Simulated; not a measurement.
## Pressure series in SnO2

Take SnO2 in the rutile structure (space group P4_2/mnm, No. 136) as the base.

```xyz
6
Lattice="4.7224 0.0000 0.0000 0.0000 4.7224 0.0000 0.0000 0.0000 3.1903" Properties=species:S:1:pos:R:3 pbc="T T T"
Sn     0.0000     0.0000     0.0000
Sn     2.3612     2.3612     1.5952
O      1.4454     1.4454     0.0000
O      3.8065     0.9158     1.5952
O      0.9158     3.8065     1.5952
O      3.2770     3.2770     0.0000
```

Cell and atoms are relaxed at each pressure.

All numbers come from LDA, PAW, 420 eV (no spin-orbit coupling).

```csv
variant,lattice parameter a,band gap,electron mass
base,4.722 Å,1.16 eV,"0.18 mₑ along c, 0.20 mₑ across (at Γ)"
pressure −2 GPa,?,?,?
pressure −1 GPa,4.732 Å,1.11 eV,"0.18 mₑ along c, 0.20 mₑ across (at Γ)"
pressure 0.9 GPa,4.714 Å,1.21 eV,"0.18 mₑ along c, 0.21 mₑ across (at Γ)"
pressure 2.1 GPa,4.703 Å,1.27 eV,"0.19 mₑ along c, 0.21 mₑ across (at Γ)"
pressure 4.5 GPa,4.682 Å,1.39 eV,"0.19 mₑ along c, 0.22 mₑ across (at Γ)"
pressure 9 GPa,4.646 Å,1.61 eV,"0.20 mₑ along c, 0.23 mₑ across (at Γ)"
pressure 15 GPa,4.603 Å,1.88 eV,"0.21 mₑ along c, 0.24 mₑ across (at Γ)"
pressure 22.5 GPa,4.556 Å,2.20 eV,"0.22 mₑ along c, 0.26 mₑ across (at Γ)"
pressure 30 GPa,4.514 Å,2.49 eV,"0.23 mₑ along c, 0.27 mₑ across (at Γ)"
```

Q: Fill in the withheld entries from the trend.

A: 
- pressure −2 GPa, lattice parameter a: 4.742 Å
- pressure −2 GPa, band gap: 1.05 eV
- pressure −2 GPa, electron mass: 0.18 mₑ along c, 0.20 mₑ across (at Γ)

Load acts through the strain it causes; cell and atoms are relaxed under it. Effective masses come from finite differences of ±0.01 Å⁻¹. No phonon test of stability was made. No other phases were tried under pressure.
